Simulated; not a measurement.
# Worked example: self-consistent single point of KInO2 (R-3m, 4 atoms in the cell) in the unnamed code

Level of theory: LDA (PW92), default PAW files made with PBE (plane waves; the unnamed code).

Input:

Unnamed-code input:
```yaml
crystal:
  lattice:
    - [1.65331000, 0.95453900, 6.09431900]
    - [-1.65331000, 0.95453900, 6.09431900]
    - [0.00000000, -1.90907900, 6.09431900]
  atoms:
    - { symbol: K, position: [0.50000000, 0.50000000, 0.50000000] }
    - { symbol: In, position: [0.00000000, 0.00000000, 0.00000000] }
    - { symbol: O, position: [0.27127200, 0.27127200, 0.27127200] }
    - { symbol: O, position: [0.72872800, 0.72872800, 0.72872800] }
basis:
  ecutwfc: 420.0 eV
kpoints:
  mp_grid: { grid: [9, 9, 9] }
hamiltonian:
  xc: lda
  pseudopotentials: { kind: paw }
scf:
  occupations: { method: fixed }
output:
  forces: true
  eigenvalues: true
  stress: true
```

Output, abridged:

```
WARN dft: RAYON_NUM_THREADS=1 ignored (pool sized by the plan → 1); use --threads N
basis.fft_grid_basis auto: the FFT boxes are laid along the combinations [[1, 0, -1], [0, 1, -1], [0, 0, 1]] of the cell's own vectors, 3.307, 3.307 and 6.386 …
Pseudopotentials: kind: paw
Pseudopotential: K, paw, valence charge 9
Pseudopotential: In, paw, valence charge 13
Pseudopotential: O, paw, valence charge 6
Crystal: 4 atoms, lattice volume = 57.706 Å³
Basis set: ecut = 420 eV, 1137 PW (Γ), FFT grids on a1−a3, a2−a3, a3
Bands: 21, of which v1, the nominal top of the filled ones, is band 17 counted from 1 (16 counted from 0)
Symmetry: 12 space group operations
Space group: R-3m (ITA 166), of the structure as read, at distance tolerance 3.9e-5 Å
k-points: 85 of 729
PAW frozen core: K, regenerated for the run's functional, and the local potential with it
PAW frozen core: In, regenerated for the run's functional, and the local potential with it
PAW frozen core: O, regenerated for the run's functional, and the local potential with it
Initial density: superposition of atomic densities (neutral atoms: chi_scale 0, normalization atom), corrected by the library's trained network
Initial wavefunctions: pseudopotential atomic-orbital guess
Eigensolver: davidson
Functional: x = slater, c = lda
SCF iter   1: F=—  HF=-8065.679010 eV  |F-HF|=—  |Δ(HF+E_count)|=         —  Δρ=1.89e-2  dr2=1.82e-1  ethr=1.77e-3  ⟨swp⟩=4.8  Hψ=8046  notcnv=0  defer=144
all-band conjugate gradients solve this SCF's bands
preconditioner: auto → none
SCF iter   2: F=—  HF=-8065.648860 eV  |F-HF|=—  |Δ(HF+E_count)|=   3.01e-2  Δρ=1.34e-2  dr2=7.42e-2  ethr=5.35e-4  ⟨swp⟩=2.0  Hψ=3988  notcnv=0  defer=164
SCF iter   3: F=—  HF=-8065.628761 eV  |F-HF|=—  |Δ(HF+E_count)|=   2.01e-2  Δρ=2.40e-3  dr2=1.81e-3  ethr=2.18e-4  ⟨swp⟩=2.0  Hψ=2628  notcnv=0  defer=169
SCF iter   4: F=—  HF=-8065.628184 eV  |F-HF|=—  |Δ(HF+E_count)|=   5.76e-4  Δρ=6.74e-4  dr2=8.69e-5  ethr=5.33e-6  ⟨swp⟩=2.8  Hψ=3127  notcnv=0  defer=170
SCF iter   5: F=—  HF=-8065.628149 eV  |F-HF|=—  |Δ(HF+E_count)|=   3.52e-5  Δρ=4.42e-5  dr2=1.46e-6  ethr=2.56e-7  ⟨swp⟩=3.0  Hψ=3230  notcnv=0  defer=15
SCF iter   6: F=-8065.628149 eV  HF=-8065.628149 eV  |F-HF|=2.80e-8  |Δ(HF+E_count)|=   4.17e-7  Δρ=1.75e-5  dr2=9.48e-8  ethr=2.94e-10  ⟨swp⟩=7.7  Hψ=9919  notcnv=0
SCF 1 converged in 6 iterations: F = -8065.628149 eV  dr2 = 9.48e-8
SCF converged after 6 iterations
Free energy (F): -8065.628149 eV
Harris-Foulkes:  -8065.628149 eV  (|F-HF|=2.80e-8)
Internal energy: -8065.628149 eV  (E = F + TS)
E sigma→0 (E₀):  -8065.628149 eV
Fermi energy:    7.431592 eV
--- Per-component energies (eV) ---
  E_band       = -73.649475
  E_kinetic    = 848.291295
  E_local      = -2283.442622  (includes V_loc(G=0)·N_el)
  E_nonlocal   = 489.132420
  E_hartree    = 869.280625
  E_xc         = -491.176306
  E_vxc        = -451.076738  (∫ρ·V_xc dr)
  E_paw        = -5057.335345  (= ΣΔE_a)
  E_vpaw       = -415.127562  (= ΣTr[D̂ρ^β])
  E_aug_tail   = 0.004894  (compensation charges beyond the density's cutoff)
  E_ewald      = -2441.118990
  E_core_change = 0.735879  (= ΣΔE_core)
  E_smearing   = -0.000000  (= −TS)
  E_closure    = 0.000000  (closes the sum)
  Σ components = -8065.628149   (vs F -8065.628149, Δ=0.00e0)
--- Forces (eV/Å), atoms counted from 1 ---
  atom   1  K      0.00000000     0.00000000     0.00000000
  atom   2  In     0.00000000     0.00000000     0.00000000
  atom   3  O      0.00000000    -0.00000000     0.02361999
  atom   4  O      0.00000000     0.00000000    -0.02361999
  max |Σ_I F_I| component: 3.47e-18 eV/Å
--- Stress (GPa, compression-positive) ---
       -3.848210       0.000000       0.000000
        0.000000      -3.848210       0.000000
        0.000000       0.000000      -4.850810
  P = ⅓ Tr σ = -4.1824 GPa (-41.824 kbar)
  The stress holds the Pulay correction. Without it, at fixed plane waves, as pw.x and ABINIT print it: P = -4.8181 GPa
--- Band table (eV; the first three rows and the last of 85) ---
  k-point 0: bands = ["-20.5681", "-9.1163", "-8.2248", "-4.6525", "-4.6525", "-4.5883", "-4.3329", "-4.3329", "-3.8743", "-3.7082", "-3.7082", "4.0224", "6.7938", "6.7938", "7.0725", "7.2979", "7.2979", "9.6002", "13.2590", "13.4177", "16.5530"]
  k-point 1: bands = ["-20.5441", "-9.0373", "-8.2639", "-4.6300", "-4.6136", "-4.5776", "-4.3386", "-4.3236", "-3.8401", "-3.8039", "-3.7383", "3.9822", "6.2991", "6.6260", "6.9877", "7.0521", "7.3316", "10.2873", "13.5565", "13.7078", "16.2752"]
  k-point 2: bands = ["-20.4826", "-8.8340", "-8.3598", "-4.6139", "-4.5496", "-4.5388", "-4.3260", "-4.2392", "-4.1225", "-3.8124", "-3.6709", "3.7141", "5.6666", "6.2474", "6.3045", "7.0110", "7.3792", "11.5243", "13.6681", "14.6123", "16.1957"]
  k-point 84: bands = ["-20.5436", "-9.1774", "-8.0744", "-4.7089", "-4.6137", "-4.5548", "-4.3406", "-4.3187", "-3.8342", "-3.8094", "-3.7357", "4.0902", "6.2893", "6.5763", "6.6147", "7.0934", "7.3473", "11.1277", "12.7524", "13.5649", "16.0379"]
```

The run converged in 6 iterations.

The starting cell comes from a database of computed structures (which also holds hypothetical and non-ambient phases and stackings), without a prior relaxation at this level. Its lattice was rescaled by up to half a per cent. With a pressure of about -4 GPa the cell is away from its equilibrium volume at this level. The unnamed code's pressure includes its estimate of the finite-basis (Pulay) stress. Without the estimate this run gives -4.82 GPa.
